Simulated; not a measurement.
**Effective masses and thermopower of BN under load (space group Fmm2)**

Consider the following layered BN. Its flat sheets lie in the xz plane and stack along y, each shifted by half an in-plane lattice vector from the next. This hypothetical stacking is held by symmetry and isn't that of ordinary hexagonal BN, so the gap and masses below belong to this stacking only.

```xyz
2
Lattice="0.0000 3.1814 2.1574 1.2482 0.0000 2.1574 1.2482 3.1814 0.0000" Properties=species:S:1:pos:R:3 pbc="T T T"
B      1.2482     3.1814     0.0006
N      1.2482     3.1814     2.8760
```

All values below come from r2SCAN+D4, rigid bands (plane waves, PAW, scalar-relativistic). Condition of this run: hydrostatic pressure 2 GPa (the target of the relaxation). Geometry: cell and atoms relaxed with r2SCAN+d4, then loaded as said.

| Quantity | Value |
|---|---|
| band gap | 3.74 eV |
| electron conductivity mass (300 K, dilute) | 2.2 (x), 0.69 (y), 0.21 (z) mₑ |
| hole conductivity mass (300 K, dilute) | 0.89 (x), 1.59 (y), 0.67 (z) mₑ |
| effective density of states N_c (300 K) | 1.4e19 cm⁻³ |
| effective density of states N_v (300 K) | 4.9e19 cm⁻³ |
| density-of-states mass, electrons | 0.69 mₑ |
| density-of-states mass, holes | 1.57 mₑ |
| Seebeck coefficient, n-type 1e19 cm⁻³, 300 K | -249 μV/K |
| best n-type power factor at 300 K for τ = 10 fs (best axis; densities from 1e16 to 1e21 cm⁻³ tried, whether or not they can be reached) | 10.8 μW/(cm·K²) at 3e19 cm⁻³ |
| Seebeck coefficient, p-type 1e19 cm⁻³, 300 K | 356 μV/K |
| best p-type power factor at 300 K for τ = 10 fs (best axis; densities from 1e16 to 1e21 cm⁻³ tried, whether or not they can be reached) | 12.9 μW/(cm·K²) at 3e20 cm⁻³ |

Rigid bands; masses and Seebeck coefficients take one relaxation time τ for all states and one kind of carrier; polarons and phonon drag are left out. Spin-orbit coupling is left out. Geometry: cell and atoms relaxed with r2SCAN+D4.
